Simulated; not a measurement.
Ge2Sb2Te5, response to strain

Consider Ge₂Sb₂Te₅ (space group P-3m1, No. 164; a = 4.293 Å, c = 17.634 Å), in the ordered Kooi stacking Te–Sb–Te–Ge–Te–Ge–Te–Sb–Te, with van der Waals gaps between the blocks. Axes: x lies along a and z along c of the hexagonal cell.

Strains are applied to the cell and any free atomic positions relax; under biaxial strain the out-of-plane vector relaxes too.

Computed with Kohn–Sham DFT with the PBE functional, run with PAW and 420 eV plane waves, no SOC.

Notes on the quantities. pressure: mean of the normal stresses, compression positive.

```csv
change,pressure,smallest direct gap,volume per atom
base,0.00 GPa,0.58 eV,31.28 Å³
"biaxial strain −1.81 %, plane normal [001], relaxed out of plane",0.97 GPa,0.63 eV,(withheld)
"biaxial strain −1.51 %, plane normal [001], relaxed out of plane",0.80 GPa,0.63 eV,30.88 Å³
"biaxial strain −0.89 %, plane normal [001], relaxed out of plane",(withheld),0.63 eV,31.05 Å³
"biaxial strain +2.15 %, plane normal [001], relaxed out of plane",-1.01 GPa,–,31.80 Å³
isotropic strain +0.62 %,-0.43 GPa,(withheld),31.86 Å³
isotropic strain +1.42 %,-0.86 GPa,0.72 eV,32.63 Å³
uniaxial strain ε_xx = −0.59 %,0.19 GPa,(withheld),31.09 Å³
```

Task: Some entries are withheld; estimate them.

Result: 
- biaxial strain −1.81 %, plane normal [001], relaxed out of plane, volume per atom: 30.80 Å³
- biaxial strain −0.89 %, plane normal [001], relaxed out of plane, pressure: 0.46 GPa
- isotropic strain +0.62 %, smallest direct gap: 0.64 eV
- uniaxial strain ε_xx = −0.59 %, smallest direct gap: 0.55 eV

Plain PBE has no dispersion correction, so the gaps between the blocks, and with them the c axis and its response to strain, are less certain. Spin-orbit coupling, missing from the scalar runs, can matter with Sb and Te. No phonon test of stability was made.
